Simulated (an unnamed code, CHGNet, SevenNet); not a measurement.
# LaBr₃ (P6₃/m, No. 176): properties by level of theory

| level (code) | lattice constant a (Å) | c axis length (Å) |
|---|---|---|
| CHGNet 0.3.0 | 8.097 | 4.564 |
| SevenNet-l3i5 | 8.157 | 4.499 |
| PBE-D3(BJ) (unnamed code) | 7.937 | 4.492 |
| r²SCAN+rVV10 (unnamed code) | 7.967 | 4.506 |
| HSE06 (unnamed code) | 8.071 | 4.505 |

The unnamed code's density-functional and Hartree–Fock values are scalar-relativistic unless marked +SOC, with PAW data made under PBE.

The computed numbers hold no vibrational or temperature effects.

The unnamed code is an electronic-structure program.
